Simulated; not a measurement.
# Amorphous C$_{64}$

A CHGNet melt-quench gave the starting glass, which DFT then relaxed. The hot cell started wider than the set density and was brought back towards it in steps. It is the lowest in DFT energy of 2 quenches. It is a model cell: composition and starting density were chosen by hand, and all elements were melted together. No dispersion term was used. It was annealed in between by ab initio MD, 121 steps of 1.0 fs from 2475 K.

Level of theory: PBE, scalar-relativistic without spin-orbit coupling (plane waves to 420 eV, PAW). Geometry, pressure, stress and energy are those of the PBE run. Its sampling: a 2×2×2 Γ-centred mesh; Fermi-Dirac width 0.05 eV; no spin polarisation. At PBE the levels at the empty edge of the gap are localised (band-tail or defect states). The levels at the Fermi energy are partly filled. A closed spacing in one fast-quenched cell at PBE doesn't show the material to be a metal.

The number of atoms in the cell is 64 and the density (held, not predicted) is 2.34 g/cm³. The volume per atom comes out as 8.52 Å³, the pressure on a 2×2×2 Γ-centred mesh comes out as 4.08 GPa and the largest force and stress component on that mesh (the relaxation ran on one k-point at (1/4, 1/4, 1/4)) comes out as 0.42 eV/Å and 4.3 GPa. The energy relative to graphite (lowest mix at this level among the phases computed, not always the ambient ones) is 0.502 eV/atom. The level gap on a 2×2×2 Γ-centred mesh (PBE) is within the smearing (under twice its width).

Cut-offs for bonds: C-C 1.74 Å.

| Quantity | Result |
|---|---|
| Mean coordination of C | 3.06 (60 with 3, 4 with 4) |
| Mean C-C bond | 1.443 Å (spread 0.050 Å, 98 counted) |
| Bond angle at C | mean 118.5°, spread 10.5° |

Its density started from a set value of 3.12 g/cm³. Cooling (nominally 620 K/ps over its main leg) ran many orders faster than in experiment, which tends to leave more defects and strain. A cell of this size samples the disorder only roughly. The volume was held where the preparation left it and the shape relaxed, at a PBE pressure of 4.1 GPa. Stress components on the final sampling reach 4.3 GPa. On a 2×2×2 Γ-centred mesh force components of up to 0.42 eV/Å stay, since the relaxation ran on one k-point at (1/4, 1/4, 1/4).
